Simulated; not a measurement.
Take MgB2 (space group P6/mmm, No. 191; a = 3.0640 Å, c = 3.4977 Å; relaxed with 0.1 eV smearing) as the base. Axes: x lies along a and z along c of the hexagonal cell.

Calculations: PBEsol/PAW, scalar-relativistic without spin-orbit coupling.

One thing is altered: the cell is scaled by 1.0200 in all directions, atoms relaxed at fixed cell.

Question: Predict the stress tensor and what it implies for the stiffness.

Answer: Stress of the strained cell less that of the base (GPa, compression positive):
```
   -9.5     0.0     0.0
    0.0    -9.5     0.0
    0.0     0.0    -6.0
```

Then B = −ΔP/(ΔV/V₀) with ΔV/V₀ = 0.0612 gives secant stiffness values (nonlinear terms included at this strain): B (at held cell shape, above the free-shape value) ≈ 136 GPa.

As a check, the harmonic strain energy −½ V₀ Δσ:ε is 15 meV/atom; the computed energy rise is 16 meV/atom.

No phonon test of stability was made. All final runs are without spin polarisation.
